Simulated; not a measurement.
## How far a parabola holds: energy against volume of rock-salt LaSe

System: rock-salt LaSe. Method: r²SCAN (PAW). Numerical settings: plane-wave cutoff 560 eV, 16×16×16 k mesh, Fermi–Dirac smearing 0.05 eV, scalar-relativistic PAW data made under PBE. The cell has no free parameter but its volume, all volumes share cutoff and mesh, and the runs aren't spin-polarised. Energies are free energies at the run's smearing, counted from the lowest row; static lattice.

```
V (Å³/atom)  E (meV/atom)
-----------  ------------
27.330              11.11
27.899               2.67
28.469               0.00
29.038               2.49
29.608               9.59
30.177                  ?
```

The 5 complete rows are fitted with a parabola, E against V. With u = V - 28.5, the rows have u = -1.1700, -0.6010, -0.0310, 0.5380, 1.1080. Least squares gives E = -0.015 - 0.0690·u + 7.9812·u². Residuals (row less fit): 0.119, -0.239, 0.005, 0.232, -0.117; standard error 0.264 (degrees of freedom: 2). The fitted curve has its minimum at V = 28.5, where E = -0.02. Its curvature is d²E/dV² = 2 × 7.9812 meV/Å⁶, so B = V0·d²E/dV² × 0.1602 = 72.9 GPa.

**Question.** Estimate the missing E (V = 30.177); what did the run itself give?

**Answer.** u = 1.6770, so E = -0.015 - 0.0690 × 1.6770 + 7.9812 × 1.6770² = 22.315 meV/atom. The calculation gives 20.84 meV/atom, 1.475 meV/atom below the prediction (7.1 % of the range of E in the table). The row lies outside the fitted rows, so this is an extrapolation. From the scatter of the fitted rows alone, a prediction at this place has a standard error of 0.623 meV/atom, so the miss is 2.4 times that.

The residuals are curvature that a parabola lacks, not noise. A solid that stiffens under compression and softens on expansion lies above the parabola at the compressed end and under it at the expanded end, as this row does. A third-order Birch-Murnaghan fit to the whole scan has B0 = 72.5 GPa. Only scans are tabulated whose curvature falls smoothly with volume, and where the parabola meets the shown rows within 5 % of their range and misses the end by 0.1 meV or more.

Spin–orbit coupling is not included.
